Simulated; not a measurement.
Band offset of AlAs/MgSe (10-10) on AlAs by the potential line-up, from a (10-10) superlattice of 4 layers of AlAs and 4 of MgSe (both in the wurtzite type), in-plane lattice that of AlAs; the cell holds Al8As8Mg8Se8 (AlAs and MgSe held in this type, which need not be the stable form). Offsets are the edge of MgSe less that of AlAs.

Levels used, each named beside its values: PBE (plane waves to 420 eV, PAW); HSE06 (plane waves to 420 eV, PAW). Geometries and values that name no level are of the first. No spin–orbit coupling; PBE gaps are too small against experiment. Its k-point mesh 6×4×1, Fermi–Dirac width 0.01 eV. HSE06 ran on meshes of its own (5×3×3); its edges and gaps are taken over the mesh and over extra points off it, mostly where PBE has its edges.

```csv
quantity (eV),AlAs,MgSe
valence edge over the bulk's mean potential (HSE06),0.722,0.029
conduction edge over the same (HSE06),3.089,3.572
```

In the superlattice the mean electrostatic potential energy in MgSe lies -0.774 eV against that in AlAs (PBE).

Work out the offsets and the type of alignment.

Valence: 0.029 − (0.722) + (-0.774) = -1.47 eV. Conduction: 3.572 − (3.089) + (-0.774) = -0.29 eV. The junction is type II (staggered).
